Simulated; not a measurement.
For MgCO₃ (R-3c, No. 167), PBE-D4 (plane waves, PAW) gives:

lattice parameter a: 4.663 Å
c axis length: 15.031 Å

### Question
What does HSE06 (PAW) give for the same quantities?

### Answer

- lattice constant a: 4.634 Å (drops by 0.6 %)
- lattice parameter c: 15.066 Å (rises by 0.2 %)

Changes are worked out from the printed values.

Unless a cell is named, each level is at its own relaxed cell (PBE-D4 9.43, HSE06 9.34 Å³/atom).

The program's density-functional and Hartree–Fock values are scalar-relativistic unless marked +SOC, with PAW data made under PBE.
